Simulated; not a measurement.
# Phonon-limited transport in PtGa$_{2}$ (Fm-3m)

Here is the system:

```
CELL_PARAMETERS angstrom
      0.00000     2.96019     2.96019
      2.96019     0.00000     2.96019
      2.96019     2.96019     0.00000
ATOMIC_POSITIONS crystal
  Ga 0.75000 0.75000 0.75000
  Ga 0.25000 0.25000 0.25000
  Pt 0.00000 0.00000 0.00000
```

The numbers are results of PBEsol, DFPT electron-phonon coupling, linearised Boltzmann equation (plane waves, PAW, scalar-relativistic), not measurements. Cell: relaxed with this functional, without spin-orbit coupling.

```yaml
resistivity at 300 K: 11.4 μΩ·cm
resistivity at 77 K: 2.3 μΩ·cm
electron mean free path at 300 K (weighted by the current that each state carries): 7.7 nm
electron-phonon coupling λ: 0.67
transport coupling λ_tr: 0.65
logarithmic_mean_phonon_energy: 8.4 meV
density of states at the Fermi level: 0.56 states/(eV·spin·cell)
drude_plasma_energy: 8.2 eV
Hall coefficient at 300 K: 16.4 ×10⁻¹¹ m³/C
Tc for μ* = 0.10 (anisotropic Eliashberg): 2.7 K
Tc for μ* = 0.13 (anisotropic Eliashberg): 1.92 K
```

A metal at this level (no band gap). Only scattering by harmonic phonons is included (no impurities, grain boundaries, electron-electron scattering or thermal expansion). Spin-orbit coupling is left out, which matters with elements this heavy. Spin fluctuations, which work against superconductivity with these elements, are left out. The squared frequency of the phonon mode least converged on the k mesh is uncertain by about 13 %. Halving the electron mesh (24x24x24) moves the resistivity by up to 6 % at 300 K, the mean free path by up to 2 %, the coupling by up to 1 %, Tc by up to 2 %. Smearing 0.20 eV; phonons on a 4x4x4 q mesh, which this run doesn't test and which matters most at low temperature. Tc comes from the anisotropic Migdal-Eliashberg equations with μ*, a chosen number, referred to 12.7 meV.

Formula and space group known from diffraction (Crystallography Open Database), not checked to be the room-temperature form: PtGa2 (Fm-3m).
